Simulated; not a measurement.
The slab is MgO(100), 3x3 primitive surface cells, 3 layers, lowest layer fixed; cell 8.9 x 8.9 Å; about 4 Å thick over the host's atoms, 18 atoms held. These are PBE-D3(BJ) (plane waves to 420 eV, PAW) values and carry that method's errors. k mesh 1 x 1 x 1. The slab states were run without spin polarisation. No spin-orbit coupling. Slab thickness, cell and mesh are as stated and are not converged limits. No zero-point or entropy terms are included. Each state was relaxed from one prepared geometry.

One HfCl4 a cell is brought to MgO(100). Relaxed result near the molecule:

```
atom     x (Å)   y (Å)  z (Å)
------  ------  ------  -----
Mg(0)   -0.095  -0.110  5.322
O(1)     1.494   1.478  5.786
Mg(6)   -0.095   3.068  5.323
Mg(18)   3.083  -0.110  5.321
Mg(24)   3.082   3.068  5.322
Hf(a0)   1.496   1.476  7.716
Cl(a1)   3.199   3.177  8.044
Cl(a2)  -0.205   3.177  8.051
Cl(a3)   3.198  -0.225  8.044
Cl(a4)  -0.204  -0.227  8.044
```

Task: What is the energy change on arrival against the free HfCl4 and the slab before, and how much of it is dispersion?

Result: -2.39 eV (negative: bound); the D3 term gives -1.10 eV of it. Bonds to the surface: Mg(0)-Cl(a4) 2.73 Å, O(1)-Hf(a0) 1.93 Å, Mg(6)-Cl(a2) 2.73 Å, Mg(18)-Cl(a3) 2.73 Å, Mg(24)-Cl(a1) 2.73 Å. The molecule stays whole, with all four Cl still on Hf, while the O under Hf is pulled up out of the surface plane.
